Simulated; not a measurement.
Electronic density of states of amorphous silicon nitride (Si45N60), density 2.99 g/cm³, on a 2×2×2 Γ-centred mesh with a Gaussian width of 0.1 eV; energies count from the Fermi level, whose place inside the gap is arbitrary. Cell and mesh are small, so fine structure isn't converged. All values below come from PBE, scalar-relativistic without spin-orbit coupling (plane waves to 420 eV, PAW). Sampling: a 2×2×2 Γ-centred mesh; Fermi-Dirac width 0.02 eV; no spin polarisation. At PBE the levels at the filled edge of the gap are localised (band-tail or defect states).

Preparation: random packing, a CHGNet melt and quench, and a DFT relaxation. N atoms were pushed apart under 1.9 Å during the dynamics, to hinder bonds among them. The hot cell started wider than the set density and was brought back towards it in steps. It is the lowest in DFT energy of 2 quenches. It is a model cell: composition and starting density were chosen by hand, and all elements were melted together. No dispersion term was used. Its density started from a set value of 2.99 and ended at 2.99 g/cm³. The quench (nominally 300 K/ps over its main leg) was far faster than any real one, so the model tends to hold more defects than a real film. Values belong to this one cell and scatter from quench to quench. The volume was held where the preparation left it, at a PBE pressure of 1.1 GPa. Stress components on the final sampling reach 5.2 GPa.

```csv
E - EF (eV),states/(eV atom)
-12.00,0.00
-11.90,0.00
-11.80,0.00
-11.70,0.00
-11.60,0.00
-11.50,0.00
-11.40,0.00
-11.30,0.01
-11.20,0.08
-11.10,0.13
-11.00,0.14
-10.90,0.15
-10.80,0.14
-10.70,0.20
-10.60,0.25
-10.50,0.25
-10.40,0.23
-10.30,0.21
-10.20,0.22
-10.10,0.20
-10.00,0.23
-9.90,0.26
-9.80,0.26
-9.70,0.24
-9.60,0.25
-9.50,0.27
-9.40,0.25
-9.30,0.21
-9.20,0.20
-9.10,0.26
-9.00,0.29
-8.90,0.27
-8.80,0.24
-8.70,0.19
-8.60,0.23
-8.50,0.28
-8.40,0.27
-8.30,0.27
-8.20,0.26
-8.10,0.27
-8.00,0.30
-7.90,0.29
-7.80,0.32
-7.70,0.35
-7.60,0.35
-7.50,0.37
-7.40,0.41
-7.30,0.42
-7.20,0.38
-7.10,0.39
-7.00,0.43
-6.90,0.39
-6.80,0.37
-6.70,0.42
-6.60,0.43
-6.50,0.41
-6.40,0.40
-6.30,0.43
-6.20,0.45
-6.10,0.40
-6.00,0.41
-5.90,0.45
-5.80,0.46
-5.70,0.45
-5.60,0.46
-5.50,0.48
-5.40,0.47
-5.30,0.47
-5.20,0.46
-5.10,0.47
-5.00,0.50
-4.90,0.46
-4.80,0.39
-4.70,0.39
-4.60,0.42
-4.50,0.40
-4.40,0.37
-4.30,0.35
-4.20,0.37
-4.10,0.41
-4.00,0.40
-3.90,0.42
-3.80,0.45
-3.70,0.41
-3.60,0.42
-3.50,0.46
-3.40,0.47
-3.30,0.44
-3.20,0.44
-3.10,0.45
-3.00,0.48
-2.90,0.48
-2.80,0.45
-2.70,0.46
-2.60,0.47
-2.50,0.41
-2.40,0.37
-2.30,0.36
-2.20,0.39
-2.10,0.41
-2.00,0.36
-1.90,0.31
-1.80,0.26
-1.70,0.24
-1.60,0.26
-1.50,0.26
-1.40,0.19
-1.30,0.11
-1.20,0.06
-1.10,0.01
-1.00,0.00
-0.90,0.00
-0.80,0.00
-0.70,0.00
-0.60,0.00
-0.50,0.00
-0.40,0.00
-0.30,0.00
-0.20,0.00
-0.10,0.00
0.00,0.00
0.10,0.00
0.20,0.00
0.30,0.00
0.40,0.00
0.50,0.00
0.60,0.00
0.70,0.00
0.80,0.00
0.90,0.00
1.00,0.00
1.10,0.01
1.20,0.02
1.30,0.04
1.40,0.08
1.50,0.08
1.60,0.11
1.70,0.11
1.80,0.09
1.90,0.13
2.00,0.16
2.10,0.17
2.20,0.16
2.30,0.13
2.40,0.14
2.50,0.19
2.60,0.24
2.70,0.23
2.80,0.23
2.90,0.25
3.00,0.26
3.10,0.25
3.20,0.26
3.30,0.29
3.40,0.32
3.50,0.29
3.60,0.30
3.70,0.31
3.80,0.32
3.90,0.30
4.00,0.32
4.10,0.35
```

The level gap on this mesh is 2.42 eV; the broadening fills part of it in the curve.
